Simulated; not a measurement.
Take a 10-atom supercell of KNbO$_{3}$ in the cubic perovskite structure (space group Pm-3m, No. 221; a = 3.996 Å) at its relaxed geometry as the base.

Computed with r2SCAN, PAW, 500 eV (spin-orbit coupling left out), earlier PAW set.

For the base:

| Property | Result |
|---|---|
| Mean distance from the defect site to its nearest host atoms | 2.83 Å |
| Pressure | 0.0 GPa |

One thing is altered: a neutral K vacancy, atoms relaxed at fixed cell, starting from a slightly rattled geometry.

### Question
What happens to the mean distance from the defect site to its nearest host atoms and pressure?

### Answer
The mean distance from the defect site to its nearest host atoms drops by 0.051 Å (2.83 Å → 2.77 Å); the pressure goes from zero to -2.4 GPa.

Other magnetic orders, which the real material may have, were not ruled out. In so small a cell the defect repeats every few ångströms: this is an ordered compound, not a dilute defect. The mesh was chosen for an insulator and is coarse for the gapless case. No Hubbard U is applied, and correlation can decide whether such a compound is a metal. Many cubic perovskites are stable only at high temperature; tilts and polar distortions were not tested. The defect cell is spin-polarised and ends with 1.0 μB. This is not the structure that KNbO3 has at room temperature and ambient pressure.
